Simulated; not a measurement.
# Nb2O5: response to strain

The reference is Nb₂O₅ (space group C2/m, No. 12; a = 12.973 Å, b = 3.844 Å, c = 4.029 Å, α = γ = 90.00°, β = 90.64°; a cell from a computed database, its experimental status unchecked).

Strains are applied to the cell and any free atomic positions relax.

Computed with PBE (PAW, without spin-orbit coupling), earlier PAW set.

Notes on the quantities. pressure: mean of the normal stresses, compression positive.

```
isotropic strain (%)  pressure (GPa)
--------------------  --------------
-1.3                             6.2
-0.98                              ?
-0.55                            2.5
0                                0.0
```

Problem. Fit P = P₀ − Bδ with δ = (1 + ε)³ − 1 to the rows shown and predict the withheld row.

Solution. Least squares on the printed values gives P₀ = -0.1 GPa, B = 161 GPa (a mean over the range) (at held cell shape) (largest residual 0.1 GPa); this predicts 4.6 GPa, and the run gives 4.6 GPa, in agreement.

Stability against distortions was not tested.
